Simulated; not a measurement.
**Convergence series on a sheet of W2C (3 atoms in the cell)**

```
W2C
1.0
    3.12568     0.00000     0.00000
   -1.56284     2.70691     0.00000
    0.00000     0.00000    16.54135
C W
1 2
Direct
  0.00309   0.00366   0.49614
  0.32298   0.65139   0.57643
  0.67393   0.34496   0.42744
```

Level of theory: PBE, PAW files (plane waves).

The starting cell was generated: these elements placed on a structure prototype, without a prior relaxation; it need not be a known phase or ordering of this composition. Its atoms were displaced at random. Spin polarisation is off. In the base run, forces exceed 1 eV/Å.

Held fixed: hamiltonian.xc = pbe; hamiltonian.pseudopotentials = {kind: paw} (the program's default PAW files); scf.occupations.method = cold; scf.occupations.width = 0.272 eV.

One setting was refined from run 1 to run 15; energies are per atom, relative to the last run.

| run | ΔF (meV/atom) | largest force (eV/Å) | k-points | iterations |
|---|---|---|---|---|
| 1 | 96.6 | 8.350 | 1 | 15 |
| 2 | 610.0 | 2.853 | 4 | 11 |
| 3 | 102.8 | 1.945 | 5 | 10 |
| 4 | 19.2 | 2.437 | 10 | 9 |
| 5 | -16.2 | 3.090 | 13 | 9 |
| 6 | -8.1 | 2.549 | 20 | 9 |
| 7 | 2.7 | 2.526 | 25 | 9 |
| 8 | -0.44 | 2.801 | 34 | 9 |
| 9 | -0.54 | 2.705 | 52 | 9 |
| 10 | -0.18 | 2.746 | 74 | 9 |
| 11 | -0.11 | 2.744 | 85 | 9 |
| 12 | 0.00 | 2.738 | 130 | 9 |
| 13 | 0.00 | 2.735 | 181 | 9 |
| 14 | 0.00 | 2.735 | 290 | 9 |
| 15 | 0.00 | 2.735 | 452 | 9 |

Q: The k-points column counts the points left after time reversal alone. Which Γ-centred n × n × 1 meshes were run?

A: kpoints.mp_grid.grid went over 1 1 1, 2 2 1, 3 3 1, 4 4 1, 5 5 1, 6 6 1, 7 7 1, 8 8 1, 10 10 1, 12 12 1, 13 13 1, 16 16 1, 19 19 1, 24 24 1, 30 30 1.

Keys are those of the program.
